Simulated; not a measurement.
Subject: the surface energy of the ScSi(010) slab, the mean of its two faces. Reaction: 4 ScSi (Cmcm) → cell A.

Cell A: a slab of ScSi (Cmcm) cut along (010), 8 atoms, rectangular cell of 3.67 × 4.00 Å (14.6 Å²), symmetry Pmma within 0.02 Å, 8.1 Å thick under 16 Å of vacuum, in-plane vectors held at the crystal's; planes from bottom to top: ScSi | Sc | Si × 2 | Sc | ScSi; all atoms within 0.5 Å of the crystal's sites, in a cell too small to show a reconstruction; the host is a cell whose start was taken from, or built on, an entry of a structure database, and that this text hasn't matched to a measured one; spin state with PBE: run without spin, k-point mesh 8×8×1.
```xyz
8
Lattice="3.6669 0.0000 0.0000 0.0000 3.9951 0.0000 0.0000 0.0000 24.3154" Properties=species:S:1:pos:R:3 pbc="T T T"
Sc     2.7502     1.9976    10.7625
Sc     0.9167     0.0000     8.4464
Sc     2.7502     0.0000    15.8690
Sc     0.9167     1.9976    13.5529
Si     2.7502     1.9976     8.0894
Si     0.9167     0.0000    11.3738
Si     2.7502     0.0000    12.9416
Si     0.9167     1.9976    16.2260
```

Reference: ScSi (Cmcm), 4 atoms in the cell, the relaxed perfect crystal repeated, atoms not moved again; this is a cell whose start was taken from, or built on, an entry of a structure database, and that this text hasn't matched to a measured one, k-point mesh 8×8×6 on the run's own vectors.

Computed with an electronic-structure code (plane waves, PAW), the program's default PAW set, cutoff 500 eV. The structures are at rest with PBE, within the held lattices; other levels are single points on them. Neutral cells; Fermi-Dirac smearing of at most 0.05 eV in the solids, energies taken to zero width. The lattices are those relaxed with PBE, so at other levels the solids can be strained. A dispersion term (D3(BJ), or D4 for r2SCAN) was computed beside these levels and is taken off wherever the name lacks it. Static lattices, no vibrational contributions. The structures are the rest points that the relaxations reached, not proven lowest. Values are for these cell sizes.

Q: What is the computed value (r2SCAN)?

A: 1.74 J/m², for 4 ScSi (Cmcm) → cell A.

The program is a quantum-chemistry and plane-wave code.
